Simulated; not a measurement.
## O on the 1x1 (111) surface of fcc Pd, one in a 2x2 cell, started at the site 'bridge Pd-Pd (span 2.8 Å)'

Method: r2SCAN, at the PBE geometry (plane waves to 500 eV, PAW).

Set-up: 17 atoms, 6.8 Å thick at the start under the adsorbate (thin: gaps and levels are the slab's own); mesh 6x6x1; 0.1 eV smearing; dipole correction on; single point; on the structure that PBE left under its start's symmetry; no spin, no spin-orbit, no U, no dispersion correction. At the end it is bonded to 3 Pd. In PBE it is, or lies within 0.03 eV of, the lowest of the starts that converged; the order may differ at this level.

* **adsorption energy against ½ O2(g) at the same level**: -1.58 eV
* **work function of the top face**: 5.84 eV
* **change of the work function**: 0.61 eV
* **change of the step from the bottom to the top vacuum level, against the clean slab**: 0.62 eV
* **height of the binding atom over the mean of the host atoms within 0.3 Å of the top one**: 1.142 Å
* **nearest host atoms of the binding atom**: Pd at 2.00 Å, Pd at 2.00 Å, Pd at 2.00 Å
* **note**: in the relaxation the adsorbate left its starting site by 0.8 Å
* **cost**: very roughly 8 core-minutes

A negative adsorption energy means that the adsorbate is more stable on the surface than in its reference.
